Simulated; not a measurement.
A self-consistent single point of K3Ga (I4/mmm, 4 atoms in the cell) with the unnamed code

Level of theory: LDA (PW92), PAW files made with PBE (plane waves; the unnamed code).

Input:

Unnamed-code input:
```yaml
# K3Ga
crystal:
  lattice:
    - [-2.859755, 2.859755, 5.602238]
    - [2.859755, -2.859755, 5.602238]
    - [2.859755, 2.859755, -5.602238]
  atoms:
    - { symbol: K, position_ang: [0.000000, 2.859755, 2.801119] }
    - { symbol: K, position_ang: [2.859755, 0.000000, 2.801119] }
    - { symbol: K, position_ang: [0.000000, 0.000000, 5.602238] }
    - { symbol: Ga, position_ang: [0.000000, 0.000000, 0.000000] }
basis:
  ecutwfc: 420.0 eV
kpoints:
  mp_grid: { grid: [6, 6, 6] }
hamiltonian:
  xc: lda
  pseudopotentials: { paw: { folder: ./paw }, kind: paw }
scf:
  occupations: { method: gaussian, width: 0.272 eV }
output:
  forces: true
  eigenvalues: true
  stress: true
```

Output, abridged:

```
WARN dft: RAYON_NUM_THREADS=1 ignored (pool sized by the plan → 1); use --threads N
Pseudopotentials: kind: paw
Pseudopotential: K, paw, valence charge 9
Pseudopotential: Ga, paw, valence charge 13
Crystal: 4 atoms, lattice volume = 183.265 Å³
Basis set: ecut = 420 eV, 3587 PW (Γ)
Bands: 24, of which v1, the nominal top of the filled ones, is band 20 counted from 1 (19 counted from 0)
Symmetry: 16 space group operations
Space group: I4/mmm (ITA 139), of the structure as read, at distance tolerance 5.7e-5 Å
k-points: 30 of 216
PAW frozen core: K, regenerated for the run's functional, and the local potential with it
PAW frozen core: Ga, regenerated for the run's functional, and the local potential with it
Initial density: superposition of atomic densities (chi_scale 0.1, normalization cell, long waves kept (reshape's long-wave potential 0.00 eV rms))
Initial wavefunctions: pseudopotential atomic-orbital guess
Eigensolver: davidson
Functional: x = slater, c = lda
SCF iter   1: F=—  HF=-8196.141010 eV  |F-HF|=—  |Δ(HF+E_count)|=         —  Δρ=3.15e-2  dr2=2.94e0  ethr=3.10e-3  ⟨swp⟩=5.6  Hψ=3136  notcnv=0
all-band conjugate gradients solve this SCF's bands
preconditioner: auto → Kerker (q_TF=auto, 2.117 Å⁻¹)
SCF iter   2: F=—  HF=-8195.318908 eV  |F-HF|=—  |Δ(HF+E_count)|=   8.22e-1  Δρ=1.03e-2  dr2=5.45e-1  ethr=3.10e-3  ⟨swp⟩=2.7  Hψ=1347  notcnv=0
SCF iter   3: F=—  HF=-8195.121702 eV  |F-HF|=—  |Δ(HF+E_count)|=   1.97e-1  Δρ=7.08e-3  dr2=2.27e-1  ethr=1.36e-3  ⟨swp⟩=2.0  Hψ=951  notcnv=0
SCF iter   4: F=—  HF=-8195.055673 eV  |F-HF|=—  |Δ(HF+E_count)|=   6.60e-2  Δρ=2.08e-3  dr2=6.15e-3  ethr=5.68e-4  ⟨swp⟩=2.0  Hψ=1003  notcnv=0
SCF iter   5: F=—  HF=-8195.059246 eV  |F-HF|=—  |Δ(HF+E_count)|=   3.57e-3  Δρ=7.61e-4  dr2=1.42e-3  ethr=1.54e-5  ⟨swp⟩=2.0  Hψ=1208  notcnv=0
SCF iter   6: F=—  HF=-8195.059125 eV  |F-HF|=—  |Δ(HF+E_count)|=   1.22e-4  Δρ=4.08e-4  dr2=1.89e-4  ethr=3.55e-6  ⟨swp⟩=2.0  Hψ=905  notcnv=0
SCF iter   7: F=—  HF=-8195.059120 eV  |F-HF|=—  |Δ(HF+E_count)|=   4.12e-6  Δρ=7.99e-5  dr2=3.02e-5  ethr=4.73e-7  ⟨swp⟩=2.0  Hψ=769  notcnv=0
SCF iter   8: F=—  HF=-8195.059100 eV  |F-HF|=—  |Δ(HF+E_count)|=   2.08e-5  Δρ=2.16e-5  dr2=1.82e-6  ethr=7.55e-8  ⟨swp⟩=3.0  Hψ=1330  notcnv=0
SCF iter   9: F=—  HF=-8195.059099 eV  |F-HF|=—  |Δ(HF+E_count)|=   5.08e-7  Δρ=7.80e-6  dr2=2.30e-7  ethr=4.54e-9  ⟨swp⟩=2.0  Hψ=965  notcnv=0
SCF iter  10: F=-8195.059099 eV  HF=-8195.059099 eV  |F-HF|=1.02e-8  |Δ(HF+E_count)|=   7.31e-8  Δρ=1.97e-6  dr2=1.76e-8  ethr=2.50e-10  ⟨swp⟩=5.9  Hψ=3040  notcnv=0
SCF 1 converged in 10 iterations: F = -8195.059099 eV  dr2 = 1.76e-8
SCF converged after 10 iterations
Free energy (F): -8195.059099 eV
Harris-Foulkes:  -8195.059099 eV  (|F-HF|=1.02e-8)
Internal energy: -8194.902980 eV  (E = F + TS)
E sigma→0 (E₀):  -8194.981039 eV
Entropy (-TS):   -0.156119 eV (-39.030 meV/atom)
Fermi energy:    3.230361 eV
--- Per-component energies (eV) ---
  E_band       = -494.946215
  E_kinetic    = 868.202017
  E_local      = -3840.837649  (includes V_loc(G=0)·N_el)
  E_nonlocal   = -49.812708
  E_hartree    = 1778.346407
  E_xc         = -458.025980
  E_vxc        = -542.081618  (∫ρ·V_xc dr)
  E_paw        = -4135.715846  (= ΣΔE_a)
  E_vpaw       = -487.108496  (= ΣTr[D̂ρ^β])
  E_aug_tail   = -0.000230  (compensation charges beyond the density's cutoff)
  E_ewald      = -2359.559972
  E_core_change = 2.500982  (= ΣΔE_core)
  E_smearing   = -0.156119  (= −TS)
  E_closure    = -0.000000  (closes the sum)
  Σ components = -8195.059099   (vs F -8195.059099, Δ=0.00e0)
--- Forces (eV/Å), atoms counted from 1 ---
  atom   1  K      0.00000000    -0.00000000     0.00000000
   [... zero for the other atoms too ...]
  max |Σ_I F_I| component: 2.95e-17 eV/Å
--- Stress (GPa, compression-positive) ---
       -0.873533       0.000000      -0.000000
        0.000000      -0.873533       0.000000
        0.000000       0.000000      -0.960406
  P = ⅓ Tr σ = -0.9025 GPa (-9.025 kbar)
  The stress holds the Pulay correction. Without it, at fixed plane waves, as pw.x and ABINIT print it: P = -0.9061 GPa
--- Band table (eV; the first three rows and the last of 30) ---
  k-point 0: bands = ["-28.3266", "-28.2092", "-28.1911", "-12.1297", "-11.9961", "-11.9961", "-11.9860", "-11.9860", "-11.8575", "-11.8385", "-11.8304", "-11.8304", "-11.6770", "-11.6706", "-11.6549", "-11.6549", "-11.6493", "-2.3227", "2.6884", [...]
  k-point 1: bands = ["-28.3260", "-28.2073", "-28.1936", "-12.1341", "-12.0091", "-11.9987", "-11.9781", "-11.9471", "-11.8730", "-11.8503", "-11.8437", "-11.8253", "-11.6759", "-11.6714", "-11.6553", "-11.6543", "-11.6486", "-2.2217", "2.3639", [...]
  k-point 2: bands = ["-28.3248", "-28.2033", "-28.1986", "-12.1443", "-12.0320", "-12.0021", "-11.9561", "-11.9556", "-11.8676", "-11.8586", "-11.8363", "-11.8180", "-11.6758", "-11.6729", "-11.6566", "-11.6530", "-11.6482", "-2.0446", "2.1675", [...]
  k-point 29: bands = ["-28.3244", "-28.2114", "-28.1912", "-12.0858", "-12.0541", "-12.0541", "-11.9138", "-11.9138", "-11.8939", "-11.8474", "-11.8433", "-11.8433", "-11.6770", "-11.6755", "-11.6557", "-11.6557", "-11.6492", "-2.1276", "1.6329", [...]
```

The run converged in 10 iterations.

The starting cell comes from a database of computed structures (which also holds hypothetical and non-ambient phases and stackings), without a prior relaxation at this level. Its lattice was rescaled by a random factor within 2.5 % of one. The unnamed code's pressure includes its estimate of the finite-basis (Pulay) stress.
